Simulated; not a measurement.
A computed series for InAs: thickness series

Consider InAs in the zinc blende structure (space group F-43m, No. 216).

```
InAs
1.0
    0.00000     3.09316     3.09316
    3.09316     0.00000     3.09316
    3.09316     3.09316     0.00000
As In
1 1
Direct
  0.75000   0.75000   0.75000
  0.00000   0.00000   0.00000
```

Cartesian axes are those of the cell as printed.

Free-standing slabs (2 atom(s) a layer) normal to [110] with 15 Å of vacuum; in-plane cell held at bulk.

Calculations: PBE (plane waves to 420 eV, PAW, without spin-orbit coupling).

Notes on the quantities. excess energy per area of both faces: slab less bulk energy over the cell's area: twice a surface energy; uncertain by up to 0.08 J/m².

```json
[
 {"variant": "base", "shortest interatomic distance": "2.679 Å", "excess energy per area of both faces": "–", "gap character": "–"},
 {"variant": "1 layer", "shortest interatomic distance": "2.496 Å", "excess energy per area of both faces": "–", "gap character": "–"},
 {"variant": "2 layers", "shortest interatomic distance": "2.623 Å", "excess energy per area of both faces": "0.72 J/m²", "gap character": "indirect, Γ → Γ–Z (83 % along)"},
 {"variant": "3 layers", "shortest interatomic distance": "2.653 Å", "excess energy per area of both faces": "0.96 J/m²", "gap character": "indirect, Γ → X"},
 {"variant": "4 layers", "shortest interatomic distance": "2.646 Å", "excess energy per area of both faces": "0.87 J/m²", "gap character": "direct at Γ"},
 {"variant": "5 layers", "shortest interatomic distance": "2.645 Å", "excess energy per area of both faces": "0.90 J/m²", "gap character": "direct at Γ"},
 {"variant": "6 layers", "shortest interatomic distance": "[?]", "excess energy per area of both faces": "0.9 J/m²", "gap character": "direct at Γ"},
 {"variant": "7 layers", "shortest interatomic distance": "2.646 Å", "excess energy per area of both faces": "0.9 J/m²", "gap character": "direct at Γ"}
]
```

**Question.** What belongs in the blanks?

**Answer.** 
- 6 layers, shortest interatomic distance: 2.648 Å

Slab and bulk use different k-meshes, which limits the precision of the excess energy. Whether these cells are dynamically stable was not tested. The final runs are not spin-polarised. Labels are those of the standard path for the cell's own space group.

The program is a code for electronic structure.
